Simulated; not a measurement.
# What holes 1.0×10^22 cm⁻³ does to BaTiO3

The reference is BaTiO$_{3}$ (space group R3m, No. 160; a = 5.680 Å, c = 6.995 Å (hexagonal axes)).

Modification: hole doping at 1.0×10^22 cm⁻³ (0.651 per cell), with a uniform compensating background at fixed cell and a 300 K Fermi–Dirac width.

Level of theory: plane-wave PAW DFT at the r2SCAN level (unnamed code 500 eV), scalar-relativistic without spin-orbit coupling, earlier PAW set. Γ-centred 12×12×12 mesh, Fermi–Dirac width 0.0259 eV.

```tsv
quantity	base	changed	shift
gap between the host's bands	2.87 eV	2.82 eV	-0.05 eV
gap character	indirect, T → Γ	indirect, T → Γ	–
largest internal atomic displacement	–	0.037 Å	–
Fermi level relative to the doped band's edge (positive inside the band; to 0.05 eV)	–	+0.25 eV	–
```

Carriers are added with a uniform compensating background; total energy and stress of such cells depend on the potential's zero and are not compared; many-body gap narrowing is missing at this level. Stability against distortions was not tested. The final runs are not spin-polarised. This is not the structure that BaTiO3 has at room temperature and ambient pressure.
